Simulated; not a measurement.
**A computed series for GaAgSe2: pressure series**

Start from GaAgSe₂ in the chalcopyrite structure (space group I-42d, No. 122; a = 5.917 Å, c = 11.103 Å).

Cell and atoms are relaxed at each pressure.

Method: PBEsol (plane waves to 420 eV, PAW, no spin-orbit coupling).

Question: Only one of these keeps a band gap. Which?
A. pressure 75 GPa
B. pressure 15 GPa
C. pressure 3 GPa
D. pressure 50 GPa

Answer: C, pressure 3 GPa. Computed: pressure 50 GPa: zero; pressure 3 GPa: 0.35 eV; pressure 15 GPa: zero; pressure 75 GPa: zero

The mesh was chosen for an insulator and is coarse for the gapless case. From pressure 15 GPa on, the axis ratios lie over 15 % from the base's, so the cell there is far from its starting form. Load acts through the strain it causes; cell and atoms are relaxed under it. Whether these cells are dynamically stable was not tested. No other phases were tried under pressure. All final runs are without spin polarisation. Along this pressure series the structure jumps between pressure 15 GPa and pressure 30 GPa; cells beyond that are another form of it. The zero or small gap of GaAgSe2 can change with the level of theory.

The program is a first-principles code.
